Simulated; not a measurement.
**Point defect Ge on the B site (Ge_B) in zinc-blende BP**

Level of theory: PBE, PAW (plane waves to 420 eV). A 2×2×2 supercell of 64 sites was used; the energies come from a 2×2×2 shifted sampling of its zone. Site at the start: the B site. Charged cells carry a point-charge image correction with potential alignment at far atoms. Dielectric constants: PBE linear response of the host. Host gap at this level: 1.25 eV. These values are not converged in cell size to better than tenths of an eV. Levels are measured in PBE's own, too narrow, gap. Spin–orbit coupling is left out. Each state is the lowest found from its start.

```
charge         moment (μB)  largest move off a lattice site (Å)  image correction with alignment (eV)
------  ------------------  -----------------------------------  ------------------------------------
+1      not spin-polarised                                 0.24                                  0.45
0*                     1.0                                 0.26                                     –
−1*     not spin-polarised                                 0.28                                     –
```

* At this level the carrier isn't localised at the defect: at charge 0 electrons occupy the conduction band; at charge −1 electrons occupy the conduction band. Such a state is shallow or no state of the defect, and this cell gives it no level.

No other site or start that was run ended lower by more than 0.1 eV.

Flagged in the runs: a doubtful potential alignment.
